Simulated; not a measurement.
# (AlAs)n/(GaAs)m (111) superlattices, zinc blende type

Atoms and period relaxed at a fixed in-plane lattice; gaps on the mesh and listed points. Materials are held in the type named, stable or not.

All values below come from PBE (plane waves to 420 eV, PAW). No spin–orbit coupling; PBE gaps are too small against experiment.

```tsv
n/m	in-plane lattice	period (Å)	PBE gap (eV)
(1) 4/5	AlAs	29.83	0.61
(2) 2/1	Ge	9.91	0.88
(3) 4/5	Ge	29.75	0.57
(4) 5/4	Ge	29.74	0.68
(5) 4/5	InP	29.34	0.19
```
